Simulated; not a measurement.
## HfO2, response to strain

The parent structure is HfO2 in the fluorite structure (space group Fm-3m, No. 225).

```yaml
crystal:
  lattice:
    - [0.00000, 2.54880, 2.54880]
    - [2.54880, 0.00000, 2.54880]
    - [2.54880, 2.54880, 0.00000]
  atoms:
    - { symbol: Hf, position: [0.00000, 0.00000, 0.00000] }
    - { symbol: O, position: [0.25000, 0.25000, 0.25000] }
    - { symbol: O, position: [0.75000, 0.75000, 0.75000] }
```

Cartesian axes are those of the cell as printed.

Strains are applied to the cell and any free atomic positions relax; under biaxial strain the out-of-plane vector relaxes too; under stress the whole cell relaxes.

Level of theory: plane-wave PAW DFT at the PBE level (unnamed code 420 eV), spin-orbit coupling left out.

Notes on the quantities. energy relative to the base: free energy F.

```json
[
 {"case": "base", "energy relative to the base": "0 meV/atom", "volume per atom": "11.04 Å³", "electron mass": "1.2 mₑ along k, 0.74 mₑ across (at X)", "band gap": "3.75 eV"},
 {"case": "biaxial strain +0.34 %, plane normal [001], relaxed out of plane", "energy relative to the base": "+0.5 meV/atom", "volume per atom": "11.10 Å³", "electron mass": "1.2 mₑ along k, 0.75 mₑ across (at X)", "band gap": "?"},
 {"case": "isotropic strain +4.12 %", "energy relative to the base": "+114 meV/atom", "volume per atom": "12.46 Å³", "electron mass": "1.4 mₑ along k, 0.80 mₑ across (at X)", "band gap": "3.44 eV"},
 {"case": "uniaxial strain ε_zz = +3.12 %", "energy relative to the base": "+18 meV/atom", "volume per atom": "11.38 Å³", "electron mass": "?", "band gap": "3.46 eV"},
 {"case": "tensor shear ε_yz = −1.15 %", "energy relative to the base": "+1.2 meV/atom", "volume per atom": "11.04 Å³", "electron mass": "–", "band gap": "3.75 eV"},
 {"case": "uniaxial stress, 2 GPa tension along x", "energy relative to the base": "+0.3 meV/atom", "volume per atom": "11.07 Å³", "electron mass": "1.2 mₑ along k, 0.74 mₑ across (at X)", "band gap": "3.72 eV"}
]
```

Q: What belongs in the blanks?

A: 
- biaxial strain +0.34 %, plane normal [001], relaxed out of plane, band gap: 3.70 eV
- uniaxial strain ε_zz = +3.12 %, electron mass: 0.42 mₑ along z, 1.2 mₑ across (at Γ)

With Hf present, leaving out spin-orbit coupling can change the band edges. Effective masses come from finite differences of ±0.01 Å⁻¹. Along k means along the line from Γ to the band edge. Beyond what the load breaks, stability against distortions was not tested. This is not the structure that HfO2 has at room temperature and ambient pressure.
